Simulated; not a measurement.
**W vacancy + Sc on the W site (V_W+Sc_W) (bcc W host)**

The numbers are results of PBE, PAW (plane waves to 420 eV), not measurements. Set-up: 54-site cell; 4×4×4 shifted k-points; start: the W site; W 2.76 Å away; no spin–orbit coupling; not converged in cell size; the relaxation kept the symmetry of the starting site; relaxed from one start, so a lower configuration may exist.

Neighbours after relaxation, in Å: of the emptied site: Sc 2.55; of the Sc atom: W 2.77, W 2.77, W 2.77, W 2.85, W 2.85, W 2.85.

Formation energies E_f are those of the neutral cell. Chemical conditions: host crystal and elements as references (Δμ(W) = 0.00 eV, Δμ(Sc) = 0.00 eV; Sc taken from its element, since no compound that bounds it was computed at this level; only phases computed here count, gases as isolated molecules at 0 K). Reference phases: Sc: hcp Sc, W: bcc W.

The name describes the start; the neighbours show where the atoms ended.

| charge | moment (μB) | point group | largest move off a lattice site (Å) | E_f, host crystal and elements as references (eV) |
|---|---|---|---|---|
| 0 | not spin-polarised | C3v | 0.20 | 3.13 |

Point groups are those of the whole cell at tolerances of 0.03 and 0.1 Å ("near" where only the looser one holds); none is given for unsettled states.

All states together cost about 70 core-minutes (a rough figure).
